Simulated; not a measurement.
# Effect of tensor shear ε_yz = +3.47 % on HfN

Base system: HfN in the rock salt structure (space group Fm-3m, No. 225; a = 4.548 Å; relaxed with 0.1 eV smearing). Axes: x, y, z lie along the cube axes.

Modification: tensor shear ε_yz = +3.47 % (engineering shear γ = 0.0694); the atoms relax in the strained cell.

Method: PBE (PAW; 420 eV plane waves; no spin-orbit coupling), earlier PAW set. k-mesh 22×22×22 (Γ-centred); smearing 0.1 eV (Fermi–Dirac).

The volume per atom stays essentially unchanged (11.76 Å³ against 11.75 Å³) and the space group becomes Immm (No. 71) (base: Fm-3m (No. 225)). The shortest interatomic distance is still 2.274 Å and the energy goes up by 21 meV/atom. The pressure (mean of the normal stresses, compression positive) goes from zero to 0.4 GPa and the band gap is still zero. The stress (xx, yy, zz, yz, xz, xy; compression positive) is (-0.3, 0.8, 0.8, -8.4, 0.0, 0.0) GPa.

Stability against distortions was not tested. All final runs are without spin polarisation. An odd electron count without spin: HfN.
